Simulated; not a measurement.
# (GaAs)7/(ZnTe)7 zinc blende (110) superlattice on GaAs (the substrate's cell is 0.1 % off cubic on its mesh, so the two in-plane strains differ)

A (110) superlattice of 7 layers of GaAs and 7 of ZnTe (both in the zinc blende type), in-plane lattice that of GaAs; the cell holds Ga7As7Zn7Te7; the substrate's cell, relaxed on its own mesh, departs from cubic by 0.1 %. Offsets are the edge of ZnTe less that of GaAs.

Method: PBE (plane waves to 420 eV, PAW). Scalar-relativistic, without spin–orbit coupling; with elements this heavy it can move edges by tenths of an eV. Its k-point mesh 8×6×1, Fermi–Dirac width 0.01 eV.

| Quantity | Result |
|---|---|
| period | 30.44 Å |
| in-plane lattice vector | 4.064 Å |
| PBE gap of the superlattice over the mesh and listed points off it | 0.28 eV |
| valence offset, ZnTe less GaAs (PBE) | +0.36 eV |
| conduction offset, ZnTe less GaAs (PBE) | +0.85 eV |
| alignment (PBE) | type III (broken gap) |

```
CELL_PARAMETERS angstrom
      4.06417     0.00000     0.00000
      0.00000     5.74176     0.00000
      0.00000     0.00000    30.44031
ATOMIC_POSITIONS crystal
  Ga 0.00000 0.00830 0.00466
  As 0.50000 0.24882 0.00057
  Ga 0.50000 0.49340 0.06760
  As 0.00000 0.74207 0.06846
  Ga 0.00000 0.99474 0.13489
  As 0.50000 0.24466 0.13463
  Ga 0.50000 0.49415 0.20148
  As 0.00000 0.74403 0.20148
  Ga 0.00000 0.99474 0.26807
  As 0.50000 0.24466 0.26833
  Ga 0.50000 0.49340 0.33536
  As 0.00000 0.74207 0.33449
  Ga 0.00000 0.00830 0.39829
  As 0.50000 0.24882 0.40239
  Zn 0.50000 0.47751 0.46983
  Te 0.00000 0.76184 0.47387
  Zn 0.00000 0.99436 0.54952
  Te 0.50000 0.27202 0.54862
  Zn 0.50000 0.49206 0.62517
  Te 0.00000 0.76963 0.62540
  Zn 0.00000 0.99285 0.70148
  Te 0.50000 0.27015 0.70148
  Zn 0.50000 0.49206 0.77778
  Te 0.00000 0.76963 0.77756
  Zn 0.00000 0.99436 0.85344
  Te 0.50000 0.27202 0.85434
  Zn 0.50000 0.47751 0.93313
  Te 0.00000 0.76184 0.92909
```
